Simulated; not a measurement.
System: AlB2-type AlB2. Method: PBE (PAW).

Run with plane-wave cutoff 520 eV, 24×24×18 k mesh (along the axes of the cell as run), Fermi–Dirac smearing 0.05 eV, scalar-relativistic PAW data made under PBE.

Computed at the level's own relaxed cell.

Question: Estimate the bulk modulus B0, pressure derivative B′ of the bulk modulus, equilibrium volume per atom and lattice parameter a that the calculation returns.

Answer: 
* **bulk modulus B0**: 178 GPa
* **pressure derivative B′ of the bulk modulus**: 4.0
* **equilibrium volume per atom**: 8.59 Å³/atom
* **lattice parameter a**: 3.007 Å

The run finds no gap.

Measured, for comparison: bulk modulus 170 ± 1 GPa, lattice constant a 3.006 Å (300 K, no zero-point or thermal correction, Al-deficient sample, Al0.89B2; as tabulated in Loa et al. (2002), arXiv:cond-mat/0206051). Computed (rounded) less measured: bulk modulus +5 %, lattice constant a 0.0 %. A static lattice is as a rule a little smaller and stiffer than an uncorrected measurement, which can account for part of this.

Note: the bulk modulus comes from volumes at which shape and atoms were relaxed.

Computed values are for the static lattice.

The result took roughly 4 core-minutes.
